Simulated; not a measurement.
Defect: interstitial P in silicon, charge state -1. The step: one P atom jumps by itself; the atom moves 1.26 Å along (0.00, -0.16, 0.16) of the unit cell; the moving atom starts with neighbours 2 Si at 2.18, 2 Si at 2.57 Å and ends with 2 Si at 2.18, 2 Si at 2.57 Å. A PBE band (plane-wave PAW, a 2×2×2 k-point mesh shifted by half a step, 64 host sites, 37 SCF runs with any check of the saddle's order, static, no finite-size correction) gives a forward barrier of 0.096 eV. The saddle point's order was not checked, and it lies on a symmetry element of the cell, where a band can be held. The charge state is imposed; whether it is stable for some Fermi level was not computed. Sites that were not tried may lie lower.

Single points at the band's start and saddle point can refine it. Rough cost of one point, in units of the band's mean SCF on the same machine:

```
Level                                                          Cost of one point
-------------------------------------------------------------  -----------------
PBE, a 3×3×3 k-point mesh shifted by half a step                         about 4
r2SCAN at 500 eV, a 2×2×2 k-point mesh shifted by half a step            about 3
```

Task: Which of these move the barrier by more than 0.1 eV, and how far does each move it?

Result: Not one does. PBE, a 3×3×3 k-point mesh shifted by half a step: +0.01 eV; r2SCAN at 500 eV, a 2×2×2 k-point mesh shifted by half a step: +0.03 eV. Each functional is compared with PBE at the same k-points.

The program is an electronic-structure code.
